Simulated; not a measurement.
Consider SnS in the GeS type structure (space group Pnma, No. 62).

```
CELL_PARAMETERS angstrom
     10.91161     0.00000     0.00000
      0.00000     3.95337     0.00000
      0.00000     0.00000     4.11206
ATOMIC_POSITIONS crystal
  Sn 0.61722 0.75000 0.59282
  Sn 0.88278 0.25000 0.09282
  Sn 0.38278 0.25000 0.40718
  Sn 0.11722 0.75000 0.90718
  S  0.35513 0.75000 0.97618
  S  0.14487 0.25000 0.47618
  S  0.64487 0.25000 0.02382
  S  0.85513 0.75000 0.52382
```

All numbers come from PBEsol-D3(BJ), without spin-orbit coupling.

Base values:

- Density = 5.65 g/cm³

It is then changed as follows: the layers are restacked (one layer a cell, next layer shifted by [1/2, 1/2], start Imm2; a/√3 is a third of the long diagonal of a hexagonal layer's cell, and shifts in brackets are in units of the in-plane vectors) and relaxed.

Starting cell:

```yaml
crystal:
  lattice:
    - [-3.95337, 0.00000, 0.00000]
    - [0.00000, -4.11206, 0.00000]
    - [1.97669, 2.05603, 5.45581]
  atoms:
    - { symbol: Sn, position: [0.25000, 0.09282, 0.00000] }
    - { symbol: S, position: [0.77764, 0.55147, 0.05529] }
    - { symbol: S, position: [0.48791, 0.26173, 0.47581] }
    - { symbol: Sn, position: [0.01555, 0.85838, 0.53110] }
```

Task: What does the calculation give for the density and energy relative to the base after the change?

Result: The density decreases by 0.43 g/cm³ to 5.22 g/cm³; the energy grows by 0.09 eV/atom (to 0.01 eV only: unlike meshes or grids).

The relaxation ends in the tetragonal space group I4/mmm: the layers lose their in-plane distortion and the gap closes, so the changes are not due to the stacking alone. No phonon test of stability was made. The final runs are not spin-polarised.
